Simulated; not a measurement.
The structure below was relaxed with plane-wave PAW DFT at the r2SCAN+rVV10 level (unnamed code 500 eV), no spin-orbit coupling.

```xyz
3
Lattice="1.3727 0.7926 6.6558 -1.3727 0.7926 6.6558 0.0000 -1.5851 6.6558" Properties=species:S:1:pos:R:3 pbc="T T T"
Mo     0.0000     0.0000    19.9552
Ir     0.0000     0.0000    15.4720
Ir     0.0000     0.0000    11.1626
```

Task: Find the space group and the Wyckoff positions.

Result: Space group R3m, hexagonal axes (No. 160); a = 2.745 Å, b = 2.745 Å, c = 19.967 Å, α = 90.00°, β = 90.00°, γ = 120.00°

| atom | site | symmetry | x | y | z |
|---|---|---|---|---|---|
| Mo | 3a | 3m | 0.0000 | 0.0000 | 0.0006 |
| Ir | 3a | 3m | 0.0000 | 0.0000 | 0.2251 |
| Ir | 3a | 3m | 0.0000 | 0.0000 | 0.4410 |

Task: Describe the coordination.

Result: The crystal has 9 atoms in its conventional cell. Conventional cell: a = b = 2.7455 Å, c = 19.9674 Å, α = β = 90.00°, γ = 120.00°. Mo is coordinated by 6 Ir at 2.661–2.689 Å and 6 Mo at 2.745 Å (anticuboctahedral). Ir1 sees 3 Mo at 2.689 Å and 9 Ir at 2.745–2.832 Å (cuboctahedral). Ir2 is coordinated by 3 Mo at 2.661 Å and 9 Ir at 2.745–2.832 Å (anticuboctahedral). (Neighbours: up to the widest gap in distance over summed covalent radii, below 1.35, at either atom.)

No phonon test of stability was made. All final runs are without spin polarisation. The cell was made from MoS2 by this change: S → Ir; the result is a hypothetical phase, not in the database extracts checked. MoIr2 changed shape or symmetry markedly on relaxing and may have left the parent's structure type.
